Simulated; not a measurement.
Starting structure for Sn on the 1x1 (0001) surface of hcp Y, one in a 2x2 cell, started at the site 'hollow Y-Y-Y'.

```
CELL_PARAMETERS angstrom
      7.31537     0.00000     0.00000
     -3.65768     6.33529     0.00000
      0.00000     0.00000    28.00000
ATOMIC_POSITIONS crystal
  Y  0.33333 0.16667 0.34940
  Y  0.33333 0.66667 0.34940
  Y  0.83333 0.16667 0.34940
  Y  0.83333 0.66667 0.34940
  Y  0.16667 0.33333 0.44821
  Y  0.16667 0.83333 0.44821
  Y  0.66667 0.33333 0.44821
  Y  0.66667 0.83333 0.44821
  Y  0.33333 0.16667 0.55179
  Y  0.33333 0.66667 0.55179
  Y  0.83333 0.16667 0.55179
  Y  0.83333 0.66667 0.55179
  Y  0.16667 0.33333 0.65060
  Y  0.16667 0.83333 0.65060
  Y  0.66667 0.33333 0.65060
  Y  0.66667 0.83333 0.65060
  Sn 0.50000 0.50000 0.74489
```

Level of theory: PBE (plane waves to 420 eV, PAW).

Set-up: 17 atoms, 8.4 Å thick at the start under the adsorbate (thin: gaps and levels are the slab's own); mesh 5x5x1; 0.1 eV smearing; dipole correction on; 8 atoms held, the rest relaxed; held to the start's symmetry, so lower structures may exist; no spin, no spin-orbit, no U, no dispersion correction. Held atoms (counted from 1): 1, 2, 3, 4, 5, 6, 7, 8.

Q: Which atoms move most when this structure relaxes, how far, and what energy is gained?

A: the energy falls by 0.37 eV. At the end it is bonded to 3 Y. In PBE this state lies 0.07 eV over the lowest of the starts that converged ('bridge Y-Y (span 3.7 Å)'). Moves over a fifth of the largest (Å, atoms counted from 1):

```tsv
atom	Δx	Δy	Δz
Sn17	0.00	0.00	-0.33
Y14	0.00	0.00	0.19
Y13	0.09	0.05	-0.02
Y15	-0.09	0.05	-0.02
Y16	0.00	-0.10	-0.02
```

Path of the relaxation:

| step | E − E_final (eV) | largest force component (eV/Å) |
|---|---|---|
| 1 | 0.368 | 1.068 |
| 2 | 0.059 | 0.632 |
| 3 | 0.014 | 0.343 |
| 4 | 0.001 | 0.068 |
| 5 | 0.000 | 0.008 |
